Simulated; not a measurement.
## By hand: energy of one form of ZnS over another

We look at the energy of one form of ZnS over another. The value is E(A) − E(B), in meV per atom.

A: ZnS (wurtzite, P6₃mc), 4 atoms in the cell. Conventional cell: a = b = 3.844 Å, c = 6.305 Å, α = β = 90.00°, γ = 120.00°.

B: ZnS (zinc blende, F-43m), 2 atoms in the cell. Conventional cell: a = b = c = 5.442 Å, α = β = γ = 90.00°.

Method: PAW, neutral cells at 0 K with nuclei at rest, on structures from PBE. The program runs with its default PAW set. Other levels take these structures. The lattices are those relaxed with PBE, so at other levels the solids can be strained, which adds to the spread. A dispersion term (D3(BJ), or D4 for r2SCAN) was computed beside these levels and is taken off wherever the name lacks it.

Total energies of the cells in eV, at zero smearing width. They compare only within one column; the weights balance every element.

| cell | atoms | weight | r2SCAN | r2SCAN+D4 |
|---|---|---|---|---|
| A: ZnS (wurtzite) | 4 | +1 | -8466.87432 | -8467.32554 |
| B: ZnS (zinc blende) | 2 | −2 | -4233.44212 | -4233.66800 |

r2SCAN: (-8466.87432) − 2 × (-4233.44212) = 0.010 eV; dividing by 4 atoms gives 2 meV/atom.

r2SCAN+D4: (-8467.32554) − 2 × (-4233.66800) = 0.010 eV; dividing by 4 atoms gives 3 meV/atom.

Both sums round to 0.010 eV, but the division uses the unrounded ones, which fall on either side of the step between 2 and 3 meV/atom. D4 hardly changes the result.
